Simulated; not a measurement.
One pseudomorphic plane of X on fcc Pd (100), continuing the host's stacking (six planes of the host, 1x1 cell of 7.78 Å², clean work function 5.08 eV). ΔE counts an X atom from its bulk element. E_seg is the energy of the plane on top less that of the same plane lying second, under one plane of the host, at equal numbers of atoms (made equal with bulk Pd); a negative value keeps X outside. χ is Pauling's electronegativity. These are constructed structures, held to the host's lattice; rows with a moment ran spin-polarised from parallel moments in the plane, the only order that a 1x1 cell holds, and a change of moment is part of their E_seg. Rows without one ran without spin, though stretched planes of other d metals may be magnetic.

Calculation: PBE (plane waves to 420 eV, PAW).

```
X      χ  ΔE (eV)  Δφ (eV)  E_seg (eV)  moment of the cell, X on top / second (μB)
--  ----  -------  -------  ----------  ------------------------------------------
Sc  1.36    -0.64    -0.93        1.29                                           –
Ti  1.54    -0.35    -0.71        1.44                                           –
Mn  1.55     0.06    -1.33           –                                     4.8 / –
Nb  1.60     0.13        ?        1.30                                           –
Al  1.61    -1.17    -0.62        1.25                                           –
Cr  1.66     0.73    -1.22        0.85                                   4.2 / 2.9
Co  1.88     0.56    -0.70        0.62                                   2.7 / 3.0
Cu  1.90    -0.14    -0.60        0.09                                           –
Re  1.90     1.32     0.28        1.31                                           –
Ag  1.93    -0.40    -0.66       -0.33                                           –
Sn  1.96    -0.72    -0.85       -0.24                                           –
Ru  2.20     1.15     0.06        0.78                                           –
Rh  2.28     0.60     0.07        0.40                                           –
Au  2.54    -0.42     0.15       -0.31                                           –
```

Problem. Fit a straight line of Δφ against χ to the other rows and predict the withheld value for Nb.

Solution. Least squares gives Δφ = -2.76 + (1.19) × χ, with a root-mean-square miss of 0.33 eV. For Nb, χ = 1.60 gives -0.86 eV; the run gave -0.39 eV, 0.47 eV away, 1.4 times that miss.

Work function. Over these 14 rows Δφ correlates with χ at r = 0.71. It runs from -1.33 eV (Mn) to 0.28 eV (Re), that is from 3.75 to 5.36 eV in all.

Place. E_seg is below −0.05 eV, so that the full plane is lower on top, for Ag, Sn, Au; above 0.05 eV, so that it is lower under one plane of the host, for Sc, Ti, Nb, Al, Cr, Co, Cu, Re, Ru, Rh.

ΔE is negative for Sc, Ti, Al, Cu, Ag, Sn, Au: there the strained plane on this host is lower than the bare face and X's own bulk. Alloying within the plane, relief of strain and larger cells were not tried.
